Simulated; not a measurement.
The parent structure is KNbO3 in the cubic perovskite structure (space group Pm-3m, No. 221; a = 4.027 Å). Axes: x, y, z lie along the cube axes.

(Cell as relaxed with PBE.)

Levels (PAW, earlier PAW set): PBE (420 eV, no spin-orbit coupling); r2SCAN (500 eV, no spin-orbit coupling).

Each level relaxes its own structure.

```json
[
 {"base": "volume per atom", "PBE": "13.06 Å³", "r2SCAN": "12.76 Å³"},
 {"base": "lattice parameter a", "PBE": "4.027 Å", "r2SCAN": "3.996 Å"},
 {"base": "band gap", "PBE": "1.53 eV", "r2SCAN": "1.95 eV"}
]
```

One thing is altered: strain tensor (xx, yy, zz, yz, xz, xy) = (+2.86, +1.15, −1.99, +1.13, −0.43, +0.83) %, atoms relaxed at fixed cell.

```tsv
quantity	PBE	r2SCAN
energy relative to the base (free energy F)	+20 meV/atom	[?]
shortest interatomic distance	1.973 Å	[?]
pressure (mean of the normal stresses, compression positive)	-2.70 GPa	[?]
```

### Question
Predict the r2SCAN column.

### Answer

- energy relative to the base (free energy F), r2SCAN: +22 meV/atom
- shortest interatomic distance, r2SCAN: 1.959 Å
- pressure (mean of the normal stresses, compression positive), r2SCAN: -3.01 GPa

PBE's energy relative to the base lies 1.8 meV/atom below r2SCAN's; PBE's shortest interatomic distance lies 0.0149 Å above r2SCAN's (0.8 %); PBE's pressure lies 0.31 GPa above r2SCAN's. Neither level is exact; r2SCAN is the comparison here, not a measurement.

No phonon test of stability was made. Many cubic perovskites are stable only at high temperature; tilts and polar distortions were not tested. This is not the structure that KNbO3 has at room temperature and ambient pressure.
